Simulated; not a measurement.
Base system: BeSe in the zinc blende structure (space group F-43m, No. 216; a = 5.129 Å).

The change: every lattice vector is shortened by 1.23 %, atoms relaxed at fixed cell.

Levels (PAW): PBEsol (420 eV, no SOC); HSE06+SOC (420 eV, spin-orbit coupling included).

The geometry is relaxed with PBEsol.

- PBEsol lowest conduction level above the VBM at special points = X 2.38 eV; U 3.59 eV; K 3.59 eV; Γ 4.56 eV
- PBEsol valence-band top at Γ = 0.00, 0.00, 0.00 eV

With HSE06+SOC at the same geometry, the lowest conduction level above the VBM at special points becomes X 3.20 eV; U 4.44 eV; K 4.44 eV; Γ 5.67 eV (PBEsol: X 2.38 eV; U 3.59 eV; K 3.59 eV; Γ 4.56 eV); the valence-band top at Γ (three highest Kramers pairs, from the VBM) changes from 0.00, 0.00, 0.00 eV to 0.00, 0.00, -0.48 eV. The threefold valence maximum splits by Δso ≈ 0.48 eV.

Single points use the geometry relaxed with PBEsol. The hybrid gap comes from the SCF mesh plus the semilocal run's edge points and a few special points and is an upper bound. Differences between runs with and without spin-orbit coupling are approximate. The levels and masses belong to the bands next to the band gap. The cells carry an imposed strain or load. No phonon test of stability was made.
